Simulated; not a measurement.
# A computed series for MgTe: response to strain

Consider MgTe in the zinc blende structure (space group F-43m, No. 216).

```yaml
crystal:
  lattice:
    - [0.00000, 3.21965, 3.21965]
    - [3.21965, 0.00000, 3.21965]
    - [3.21965, 3.21965, 0.00000]
  atoms:
    - { symbol: Mg, position: [0.00000, 0.00000, 0.00000] }
    - { symbol: Te, position: [0.25000, 0.25000, 0.25000] }
```

Cartesian axes are those of the cell as printed.

Strains are applied to the cell and any free atomic positions relax; under biaxial strain the out-of-plane vector relaxes too.

All numbers come from PBEsol, scalar-relativistic without spin-orbit coupling.

Candidates:
(a) biaxial strain +2.08 %, plane normal [111], relaxed out of plane
(b) biaxial strain +0.42 %, plane normal [111], relaxed out of plane
(c) biaxial strain +1.67 %, plane normal [111], relaxed out of plane
(d) biaxial strain −2.50 %, plane normal [111], relaxed out of plane

Notes on the quantities. in-plane stress: mean in-plane stress (compression positive).

**Question.** Order them by in-plane stress, lowest first.

**Answer.** (a) biaxial strain +2.08 %, plane normal [111], relaxed out of plane (-1.2 GPa), (c) biaxial strain +1.67 %, plane normal [111], relaxed out of plane (-1.0 GPa), (b) biaxial strain +0.42 %, plane normal [111], relaxed out of plane (-0.3 GPa), (d) biaxial strain −2.50 %, plane normal [111], relaxed out of plane (+1.6 GPa)

No phonon test of stability was made.
